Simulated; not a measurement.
**Generalised stacking-fault line: NaCl (rock salt), {111} plane, cut in the gap of 1.64 Å between Cl and Na layers, slip along 1/2<110>**

The numbers are results of PBE (plane waves to 420 eV, PAW), not measurements.

One fault in a tilted periodic cell of 12 layers (19.737 Å high, held); atoms relax along the normal alone, which with the held height raises the peaks somewhat. Slip vector 4.029 Å long. k-points: Γ-centred 8×8×2 mesh; occupations: Fermi-Dirac, 0.050 eV; spin polarisation not allowed. No spin-orbit coupling.

```
fraction of slip | γ (mJ/m²)
    0.000 |  0
    0.083 | ### 43
    0.167 | ########## 140
    0.250 | ################## 245
    0.333 | ######################### 329
    0.417 | ############################# 382
    0.500 | ############################## 400
    0.583 | ############################# 382
    0.667 | ######################### 329
    0.750 | ################## 245
    0.833 | ########## 140
    0.917 | ### 43
```

- highest fault energy on the line = 400 mJ/m² at 0.50 of the slip
- inner minima (faults that can rest on this line) = none on the points computed
- steepest rise (ideal shear stress of rigid slip, from neighbouring points) = 3.1 GPa
- pressure of the held cell at the peak = 0.80 GPa
